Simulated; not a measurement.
# A computed series for W2B: response to strain

The parent structure is W2B (space group I4/mcm, No. 140; a = 5.537 Å, c = 4.750 Å). Axes: x, y, z lie along a, b, c of the conventional cell.

Strains are applied to the cell and any free atomic positions relax; under biaxial strain the out-of-plane vector relaxes too.

Calculations: plane-wave PAW DFT at the PBEsol level (unnamed code 420 eV), no SOC.

Candidates:
(a) strain tensor (xx, yy, zz, yz, xz, xy) = (+1.60, −0.65, +0.71, −1.20, +0.76, +0.27) %
(b) biaxial strain −2.62 %, plane normal [001], relaxed out of plane
(c) uniaxial strain ε_zz = +4.11 %

Notes on the quantities. energy relative to the base: free energy F.

Question: Order them by energy relative to the base, lowest first. Count energies within about 1 meV/atom of each other as tied.

Answer: (a) strain tensor (xx, yy, zz, yz, xz, xy) = (+1.60, −0.65, +0.71, −1.20, +0.76, +0.27) % (+11 meV/atom), (b) biaxial strain −2.62 %, plane normal [001], relaxed out of plane (+31 meV/atom), tied with (c) uniaxial strain ε_zz = +4.11 % (+32 meV/atom)

Without a gap, meshes like the base's 13×13×13 leave anisotropic stresses uncertain by several tenths of a GPa, and small strain energies with them. Whether these cells are dynamically stable was not tested. All final runs are without spin polarisation.
